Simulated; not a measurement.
**SrTe: biaxial strain +1.00 %, plane normal [001], relaxed out of plane**

The reference is SrTe in the rock salt structure (space group Fm-3m, No. 225; a = 6.607 Å). Axes: x, y, z lie along the cube axes.

It is then changed as follows: biaxial strain +1.00 %, plane normal [001], relaxed out of plane (Cartesian); in-plane vectors clamped, the third vector and the atoms free.

The values are results of PBEsol, PAW, 420 eV (no spin-orbit coupling), not measurements. Γ-centred 9×9×9 mesh, Fermi–Dirac width 0.05 eV.

| quantity | base | changed | shift |
|---|---|---|---|
| volume per atom | 36.05 Å³ | 36.68 Å³ | +0.636 Å³ |
| space group | Fm-3m (No. 225) | I4/mmm (No. 139) | – |
| shortest interatomic distance | 3.303 Å | 3.295 Å | -0.008 Å |
| energy relative to the base (free energy F) | 0 meV/atom | +2.0 meV/atom | +2.0 meV/atom |
| pressure (mean of the normal stresses, compression positive) | 0.00 GPa | -0.59 GPa | -0.59 GPa |
| band gap | 1.57 eV | 1.60 eV | +0.03 eV |
| gap character | – | indirect, Γ → M | – |
| smallest direct gap | 2.33 eV | 2.35 eV | +0.02 eV |
| electron mass | 1.3 mₑ along k, 0.24 mₑ across (at X) | 1.3 mₑ along k, 0.25 mₑ across (at X) | – |
| valence-band top at Γ (three highest levels, from the VBM) | 0.00, 0.00, 0.00 eV | 0.00, -0.01, -0.01 eV | – |
| out-of-plane strain | – | -0.24 % | – |
| ratio −ε⊥/ε∥ | – | 0.24 | – |

With Te present, leaving out spin-orbit coupling can change the band edges. Masses are band curvatures over ±0.01 Å⁻¹ around the edge. Along k means along the line from Γ to the band edge. No phonon test of stability was made. Labels are those of the standard path for the cell's own space group.
